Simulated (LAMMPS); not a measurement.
MD of NiAl (CsCl type) at zero pressure over temperature, 1024 atoms; each row names its start.

All values are model results, not measurements: classical MD, pair style meam, file MoCoNiVFeAlCr_2nn.meam, run in LAMMPS.

| T (K), start | state | volume | enthalpy | first peak of g(r), Al-Ni | coordination number of Al by Ni | D(Al) | D(Ni) |
|---|---|---|---|---|---|---|---|
| 100, crystal | crystal; no diffusion seen in 30 ps | 11.9597 ± 0.0001 Å³/atom | -4.5046 ± 0.0001 eV/atom | 2.50 Å, height 22.2 | 8.00 (counted to 3.42 Å) | - | - |
| 200, crystal | crystal; no diffusion seen in 30 ps | 12.0153 ± 0.0001 Å³/atom | -4.4779 ± 0.0001 eV/atom | 2.50 Å, height 15.9 | 8.0 (counted to 3.46 Å) | - | - |
| 300, crystal | crystal; no diffusion seen in 30 ps | 12.0750 ± 0.0003 Å³/atom | -4.4504 ± 0.0001 eV/atom | 2.50 Å, height 12.9 | 8.00 (counted to 3.50 Å) | - | - |
| 860, crystal | crystal; no diffusion seen in 30 ps | 12.4172 ± 0.0006 Å³/atom | -4.2973 ± 0.0002 eV/atom | 2.50 Å, height 7.6 | 8.0 (counted to 3.66 Å) | - | - |
| 1140, crystal | crystal; no diffusion seen in 30 ps | 12.593 ± 0.001 Å³/atom | -4.2200 ± 0.0005 eV/atom | 2.50 Å, height 6.6 | 8.00 (counted to 3.70 Å) | - | - |
| 1420, crystal | crystal; no diffusion seen in 30 ps | 12.7756 ± 0.0009 Å³/atom | -4.1421 ± 0.0004 eV/atom | 2.50 Å, height 5.8 | 8.00 (counted to 3.70 Å) | - | - |
| 1710, crystal | crystal; no diffusion seen in 30 ps | 12.978 ± 0.001 Å³/atom | -4.0596 ± 0.0004 eV/atom | 2.51 Å, height 5.3 | 8.00 (counted to 3.74 Å) | - | - |
| 2000, crystal | crystal; no diffusion seen in 30 ps | 13.203 ± 0.002 Å³/atom | -3.9722 ± 0.0006 eV/atom | 2.50 Å, height 4.8 | 8.00 (counted to 3.74 Å) | - | - |
| 2280, crystal | crystal; no diffusion seen in 30 ps | 13.442 ± 0.002 Å³/atom | -3.8856 ± 0.0009 eV/atom | 2.50 Å, height 4.5 | 8.0 (counted to 3.78 Å) | - | - |
| 1040, melt | slow or partial motion within 60 ps, no clear phase | 13.426 ± 0.008 Å³/atom | -4.022 ± 0.002 eV/atom | 2.48 Å, height 5.1 | 7.21 (counted to 3.38 Å) | - | - |
| 1330, melt | liquid | 13.759 ± 0.007 Å³/atom | -3.912 ± 0.001 eV/atom | 2.49 Å, height 4.5 | 7.07 (counted to 3.38 Å) | (5.2 ± 0.2) × 10^-6 cm²/s | (5.3 ± 0.3) × 10^-6 cm²/s |
| 1520, melt | liquid | 14.034 ± 0.005 Å³/atom | -3.831 ± 0.001 eV/atom | 2.48 Å, height 4.2 | 7.09 (counted to 3.46 Å) | (1.274 ± 0.005) × 10^-5 cm²/s | (1.30 ± 0.03) × 10^-5 cm²/s |
| 1710, melt | liquid | 14.306 ± 0.006 Å³/atom | -3.754 ± 0.001 eV/atom | 2.49 Å, height 4.0 | 6.85 (counted to 3.42 Å) | (2.41 ± 0.10) × 10^-5 cm²/s | (2.53 ± 0.05) × 10^-5 cm²/s |
| 1900, melt | liquid | 14.599 ± 0.005 Å³/atom | -3.675 ± 0.001 eV/atom | 2.47 Å, height 3.7 | 6.82 (counted to 3.46 Å) | (3.99 ± 0.09) × 10^-5 cm²/s | (3.9 ± 0.2) × 10^-5 cm²/s |
| 2090, melt | liquid | 14.872 ± 0.008 Å³/atom | -3.605 ± 0.001 eV/atom | 2.49 Å, height 3.4 | 6.77 (counted to 3.50 Å) | (4.9 ± 0.2) × 10^-5 cm²/s | (5.7 ± 0.1) × 10^-5 cm²/s |
| 2380, melt | liquid | 15.356 ± 0.005 Å³/atom | -3.4926 ± 0.0008 eV/atom | 2.49 Å, height 3.2 | 6.68 (counted to 3.54 Å) | (8.3 ± 0.4) × 10^-5 cm²/s | (8.5 ± 0.4) × 10^-5 cm²/s |
| 2470, melt | liquid | 15.525 ± 0.009 Å³/atom | -3.457 ± 0.001 eV/atom | 2.49 Å, height 3.2 | 6.47 (counted to 3.50 Å) | (8.76 ± 0.07) × 10^-5 cm²/s | (1.07 ± 0.03) × 10^-4 cm²/s |
| 2660, melt | liquid | 15.856 ± 0.005 Å³/atom | -3.387 ± 0.001 eV/atom | 2.47 Å, height 3.0 | 6.33 (counted to 3.50 Å) | (1.10 ± 0.04) × 10^-4 cm²/s | (1.18 ± 0.06) × 10^-4 cm²/s |
| 3040, melt | liquid | 16.62 ± 0.02 Å³/atom | -3.244 ± 0.002 eV/atom | 2.48 Å, height 2.8 | 6.53 (counted to 3.66 Å) | (1.66 ± 0.03) × 10^-4 cm²/s | (1.66 ± 0.04) × 10^-4 cm²/s |

Measured melting point: 1911 K (chemicals 1.5.2 (Python package), Misc/Physical Constants of Inorganic Compounds.csv; one source, unchecked).

Caution (row 2280, crystal): this crystal lies over the melting point of about 2110 K that MEAM MoCoNiVFeAlCr_2nn.meam gives, so it is superheated.

Caution (row 1040, melt): enthalpy drifts during the constant-pressure average: a transition or slow ageing; fluctuation values are void.

Caution (rows 1330, melt; 1520, melt; 1710, melt; 1900, melt): this liquid lies under the melting point of about 2110 K that MEAM MoCoNiVFeAlCr_2nn.meam gives, so it is undercooled.

From the crystal rows between 100 and 300 K, estimate the mean linear expansion coefficient and the heat capacity. The slope of ln V over three gives 16 × 10^-6 /K, and dH/dT = 3.1 kB/atom. Nuclei are classical here, so the heat capacity stays near 3 kB/atom, where a real crystal's falls off below its Debye temperature.

Fit an Arrhenius law to the diffusion of Al in the liquid. ln D against 1/T from 1330 to 3040 K gives an activation energy of 0.69 eV and D0 = 0.0023 cm²/s.

Fit an Arrhenius law to the diffusion of Ni in the liquid. ln D against 1/T from 1330 to 3040 K gives an activation energy of 0.70 eV and D0 = 0.0026 cm²/s.

States go by the mean squared displacement: a species diffuses where it passes 1.5 Å², still rises and gives D over 1e-6 cm²/s; a crystal has left its structure where atoms lie 0.35 Å off their sites on average or a cubic box changes its shape by 3 %, or the axial ratios of another lie 8 % off the starting cell's, which the potential's own relaxation can also do.

Errors of D are the spread over four groups of atoms in one short run; a floor of about 5 %, a picked value, is safer.

Uncertainties are statistical and leave out the potential's own error.
